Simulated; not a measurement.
**A computed series for Ir: response to strain**

Take Ir in the fcc (Cu type) structure (space group Fm-3m, No. 225; a = 3.8450 Å; relaxed with 0.1 eV smearing) as the base. Axes: x, y, z lie along the cube axes.

Strains are applied to the cell and any free atomic positions relax; under biaxial strain the out-of-plane vector relaxes too.

Level of theory: r2SCAN, without spin-orbit coupling.

Candidates:
(a) biaxial strain +1.00 %, plane normal [001], relaxed out of plane
(b) biaxial strain +1.50 %, plane normal [001], relaxed out of plane
(c) biaxial strain +2.00 %, plane normal [001], relaxed out of plane
(d) biaxial strain +0.50 %, plane normal [001], relaxed out of plane
(e) biaxial strain +3.00 %, plane normal [001], relaxed out of plane

Notes on the quantities. energy relative to the base: free energy F.

Question: Order them by energy relative to the base, highest first.

Answer: (e) biaxial strain +3.00 %, plane normal [001], relaxed out of plane (+50 meV/atom), (c) biaxial strain +2.00 %, plane normal [001], relaxed out of plane (+23 meV/atom), (b) biaxial strain +1.50 %, plane normal [001], relaxed out of plane (+13 meV/atom), (a) biaxial strain +1.00 %, plane normal [001], relaxed out of plane (+5.9 meV/atom), (d) biaxial strain +0.50 %, plane normal [001], relaxed out of plane (+1.5 meV/atom)

Whether these cells are dynamically stable was not tested. All final runs are without spin polarisation.
